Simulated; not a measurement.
## Response to strain in Ni

Start from Ni in the fcc (Cu type) structure (space group Fm-3m, No. 225; a = 3.479 Å; ferromagnetic; relaxed with 0.1 eV smearing). Axes: x, y, z lie along the cube axes.

Strains are applied to the cell and any free atomic positions relax; under biaxial strain the out-of-plane vector relaxes too.

Method: r2SCAN (PAW, no spin-orbit coupling).

Notes on the quantities. pressure: mean of the normal stresses, compression positive.

```csv
case,volume per atom,pressure,space group
base,10.53 Å³,0.0 GPa,Fm-3m (No. 225)
"biaxial strain +0.90 %, plane normal [001], relaxed out of plane",10.61 Å³,-1.6 GPa,I4/mmm (No. 139)
"biaxial strain −4.53 %, plane normal [110], relaxed out of plane",10.04 Å³,___,Immm (No. 71)
"biaxial strain −1.90 %, plane normal [110], relaxed out of plane",10.28 Å³,5.6 GPa,Immm (No. 71)
"biaxial strain −1.77 %, plane normal [111], relaxed out of plane",10.26 Å³,6.1 GPa,R-3m (No. 166)
isotropic strain +4.54 %,12.03 Å³,-20.9 GPa,Fm-3m (No. 225)
tensor shear ε_xz = −2.71 %,10.52 Å³,0.7 GPa,Immm (No. 71)
```

Q: Some entries are withheld; estimate them.

A: 
- biaxial strain −4.53 %, plane normal [110], relaxed out of plane, pressure: 13.1 GPa

The runs start from ferromagnetic moments, which is also the order of real nickel. Stability against distortions was not tested.
